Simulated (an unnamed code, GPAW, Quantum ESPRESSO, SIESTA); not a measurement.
**One structure in several programs: Cu3Pd (Pm-3m, 4 atoms in the cell)**

Relaxation of cell and atoms.

```xyz
4
Lattice="3.6859 0.0000 0.0000 0.0000 3.6859 0.0000 0.0000 0.0000 3.6859" Properties=species:S:1:pos:R:3 pbc="T T T"
Cu     0.0000     1.8429     1.8429
Cu     1.8429     0.0000     1.8429
Cu     1.8429     1.8429     0.0000
Pd     0.0000     0.0000     0.0000
```

Shared settings, as the unnamed code writes them: kpoints.mp_grid.grid = 9 9 9; scf.occupations.method = fermi_dirac; scf.occupations.width = 0.05 eV. Potentials and cutoffs stand in the table.

```
code                                                                                                                                      model  final volume (Å³/atom)       cutoff
----------------  -----------------------------------------------------------------------------------------------------------------------------  ----------------------  -----------
SIESTA            GGA PBEsol, numerical atomic orbitals DZP, PseudoDojo PBEsol standard norm-conserving potentials (rewritten from UPF to PSML)                   11.92  grid 300 Ry
unnamed                                                                                                         PBEsol, PAW files made with PBE                   12.20      default
GPAW                                                                                      PBEsol, GPAW PAW datasets PBEsol (made by gpaw-setup)                   12.27       800 eV
Quantum ESPRESSO                                                                            PBEsol, SSSP 1.1.2 precision (PBE) pseudopotentials                   12.10        75 Ry
```

On the unnamed code's run: spin polarisation is off.

The spread over the programs that give each value: final volume within 0.35 Å³/atom.

SIESTA uses small atom-centred bases, whose incompleteness enters pressures, forces and empty levels differently from a plane-wave cutoff. The programs treat the finite-basis stress differently while the cell relaxes: the unnamed code adds an estimate of it. Quantum ESPRESSO keeps the plane waves of the starting cell while it relaxes; with the basis rebuilt at the final cell, a pressure of -1.2 GPa is left, so its volume isn't converged with the basis, and its small difference from the unnamed code and GPAW can come from this alone.

The starting cell comes from a database of computed structures (which also holds hypothetical and non-ambient phases and stackings), without a prior relaxation at this level. Its lattice was rescaled by a random factor within 2.5 % of one.

Keys are those of the unnamed code.
